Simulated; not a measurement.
The reference is ZnAu in the CsCl type structure (space group Pm-3m, No. 221; a = 3.187 Å; relaxed with 0.1 eV smearing). Axes: x, y, z lie along the cube axes.

Computed with PBE (PAW; 420 eV plane waves; no spin-orbit coupling).

Before the change:

The shortest interatomic distance is 276.0 pm.

Modification: biaxial strain −1.25 %, plane normal [111], relaxed out of plane (Cartesian); in-plane vectors clamped, the third vector and the atoms free.

### Question
What happens to the energy relative to the base, ratio −ε⊥/ε∥ and shortest interatomic distance?

### Answer
The energy increases by 2.9 meV/atom; the ratio −ε⊥/ε∥ amounts to 1.08; the shortest interatomic distance drops by 2.64 pm, from 276.0 pm to 273.3 pm.

Stability against distortions was not tested.
